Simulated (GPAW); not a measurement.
Worked example: relaxation of the atoms of LiCl (I4mm, 2 atoms in the cell) in GPAW.

Method of the run: PBEsol, GPAW PAW datasets PBEsol (made by gpaw-setup) (plane waves; GPAW).

The change in words: one atom moved by 0.15 angstrom; convergence.density: default → 1e-05 e/electron; optimizer: default → BFGS; fmax: default → 0.2 eV/Å. Reference geometry:
```xyz
2
Lattice="0.0000 2.5777 2.5777 2.5777 0.0000 2.5777 2.5777 2.5777 0.0000" Properties=species:S:1:pos:R:3 pbc="T T T"
Li     0.0000     0.0000     0.0000
Cl     2.5777     2.5777     2.5777
```

Reference input (self-consistent single point, DFT PBEsol, plane waves, GPAW PAW datasets PBEsol (made by gpaw-setup)): mode = pw; ecut = 600 eV; xc = PBEsol; kpts = 8 8 8; mesh shift (steps) = 0 0 0; occupations.name = fermi-dirac; occupations.width = 0.05 eV; nbands = -4; convergence.bands = -2; symmetry.symmorphic = false; symmetry.tolerance = 0.0005; maxiter = 150. This run's input differs from it in these lines:

```diff
@@ -1,2 +1,3 @@
 from ase import Atoms
+from ase.optimize import BFGS
 from ase.units import GPa
@@ -8,3 +9,3 @@
                     [2.577710, 2.577710, 0.000000]],
-              positions=[[0.000000, 0.000000, 0.000000],
+              positions=[[-0.000000, -0.000000, 0.150002],
                          [2.577710, 2.577710, 2.577710]],
@@ -17,3 +18,3 @@
             nbands=-4,
-            convergence={'bands': -2},
+            convergence={'density': 1e-05, 'bands': -2},
             symmetry={'symmorphic': False, 'tolerance': 0.0005},
@@ -23,2 +24,8 @@
 atoms.calc = calc
+
+opt = BFGS(atoms, logfile='-')
+converged = opt.run(fmax=0.2, steps=40)
+print('Relaxation converged:', converged)
+print('Cell:', atoms.cell.cellpar().round(4))
+print(atoms.get_scaled_positions().round(5))
```

Log, with long lists cut:

```
     iter     time        total  log10-change:
                         energy   eigst   dens
iter:   1 --:--:--    -7.591807   +0.97
iter:   2 --:--:--    -7.592460   +0.17  -1.32
iter:   3 --:--:--    -7.590631c  -0.54  -1.34
iter:   4 --:--:--    -7.594553c  -1.22  -1.66
iter:   5 --:--:--    -7.596472   -1.45  -1.81
iter:   6 --:--:--    -7.596118c  -1.85  -2.31
iter:   7 --:--:--    -7.596081c  -2.16  -3.01
iter:   8 --:--:--    -7.596104c  -2.39  -2.90
iter:   9 --:--:--    -7.596105c  -2.60  -3.41
iter:  10 --:--:--    -7.596107c  -2.75  -3.40
   [... 3 lines left out ...]
iter:  14 --:--:--    -7.596102c  -3.41  -4.03
iter:  15 --:--:--    -7.596102c  -3.53  -4.04
iter:  16 --:--:--    -7.596102c  -3.78  -4.09
iter:  17 --:--:--    -7.596102c  -4.02  -4.13
iter:  18 --:--:--    -7.596102c  -4.12  -5.06c
iter:  19 --:--:--    -7.596102c  -4.28  -5.15c
iter:  20 --:--:--    -7.596102c  -4.38  -5.26c
iter:  21 --:--:--    -7.596102c  -4.59  -5.10c
iter:  22 --:--:--    -7.596102c  -1.34  -5.48c
   [... 9 lines left out ...]
iter:  32 --:--:--    -7.596102c  -4.99  -7.48c
iter:  33 --:--:--    -7.596102c  -5.81  -7.70c
iter:  34 --:--:--    -7.596102c  -6.53  -7.73c
iter:  35 --:--:--    -7.596102c  -7.10  -7.79c
iter:  36 --:--:--    -7.596102c  -7.41c -7.87c
Converged after 36 iterations.

Dipole moment: (0.000000, 0.000000, -0.603326) |e|*Ang

Energy contributions relative to reference atoms: (reference = -12737.140062)

Kinetic:         +6.915962
Potential:       -7.520796
External:        +0.000000
XC:              -7.033602
Entropy (-ST):   +0.000000
Local:           +0.042335
SIC:             +0.000000
--------------------------
Free energy:     -7.596102
Extrapolated:    -7.596102

Showing only first 2 kpts
 Kpt  Band  Eigenvalues  Occupancy
  0     2      0.58497    2.00000
  0     3      0.58497    2.00000
  0     4      6.61674    0.00000
  0     5     12.12201    0.00000

  1     2      0.38024    2.00000
  1     3      0.40484    2.00000
  1     4      7.33672    0.00000
  1     5     11.16537    0.00000

Fermi level: 3.34242

Gap: 6.032 eV
Transition (v -> c):
   [... lines left out ...]
BFGS:    0 --:--:--       -7.596102        0.119366
Relaxation converged: True
Cell: [ 3.6454  3.6454  3.6454 60.     60.     60.    ]
[[0.0291 0.0291 0.9709]
 [0.5    0.5    0.5   ]]
Energy (eV): -7.596102
Stress tensor:
     0.010847     0.000000     0.000000
     0.000000     0.010847     0.000000
     0.000000     0.000000     0.005215
Stress (GPa, Voigt): [1.7378 1.7378 0.8356 0.     0.     0.    ]
```

The run converged. GPAW prints stress with tension positive. 

Summary of the result:
| Quantity | Result |
|---|---|
| Free energy E − TS (from the program's reference atoms) | -7.5961 eV |
| Top of the valence band (on the code's own zero) | 0.58 eV |
| Gap on the k-point mesh | 6.03 eV |
| Pressure | -1.44 GPa |
| Largest force (vector length) | 0.119 eV/Å |
| Relaxation steps | 0 |

The starting cell has typed, rounded lattice constants, without a prior relaxation at this level. Its lattice was rescaled by up to half a per cent. For this run, on top of that: one atom moved by 0.15 angstrom. The largest force at the start, 0.119 eV/Å, is already below the threshold of 0.2 eV/Å, so BFGS took no step: the results belong to rock-salt LiCl with Li still displaced by 0.15 Å, not to a minimum.

Cost on one core of a shared machine: roughly 50 s.
